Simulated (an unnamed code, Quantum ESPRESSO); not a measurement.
**One structure in several programs: HgF (I4/mmm, 4 atoms in the cell)**

Self-consistent single point.

```yaml
crystal:
  lattice:
    - [-1.79874, 1.79874, 5.42997]
    - [1.79874, -1.79874, 5.42997]
    - [1.79874, 1.79874, -5.42997]
  atoms:
    - { symbol: Hg, position: [0.88452, 0.88452, 0.00000] }
    - { symbol: Hg, position: [0.11548, 0.11548, 0.00000] }
    - { symbol: F, position: [0.68815, 0.68815, 0.00000] }
    - { symbol: F, position: [0.31185, 0.31185, 0.00000] }
```

Shared settings, as the unnamed code writes them: kpoints.mp_grid.grid = 6 6 6; scf.occupations.method = fixed. Potentials and cutoffs stand in the table.

```csv
code,model,pressure (GPa),largest force (eV/Å),gap on the mesh (eV),cutoff
unnamed code,"PBEsol, PAW files made with PBE",2.05,0.056,1.511,default
Quantum ESPRESSO,"PBEsol, GBRV 1.5 ultrasoft (PBESOL) pseudopotentials",2.15,0.058,1.544,40 Ry
```

Size of the force on each atom (eV/Å): The forces on F point the same way in both programs, those on Hg opposite ways, so on Hg the programs differ by more than the sizes suggest.

```
code                Hg1    Hg2     F3     F4
----------------  -----  -----  -----  -----
unnamed           0.024  0.024  0.056  0.056
Quantum ESPRESSO  0.005  0.005  0.058  0.058
```

Gaps are read on the mesh.

On the unnamed code's run: spin-orbit coupling is off.

The spread over the programs that give each value: pressure within 0.10 GPa; largest force within 0.002 eV/Å; gap on the mesh within 0.033 eV.

The unnamed code's pressure is given at a fixed set of plane waves, as the other plane-wave codes print theirs; with its correction for the finite basis it is 2.30 GPa (the shift of 0.26 GPa shows how far the cutoff is from converged).

On the base mesh (9 9 9) the same programs gave: the unnamed code pressure 2.04 GPa, gap on the mesh 1.592 eV; Quantum ESPRESSO pressure 2.14 GPa, gap on the mesh 1.623 eV.

The values differ from the base mesh's, so the mesh still matters here: the table compares the programs at equal settings.

The starting cell comes from a database of computed structures (which also holds hypothetical and non-ambient phases and stackings), without a prior relaxation at this level. Its lattice was rescaled by a random factor within 2.5 % of one.

Keys are those of the unnamed code.
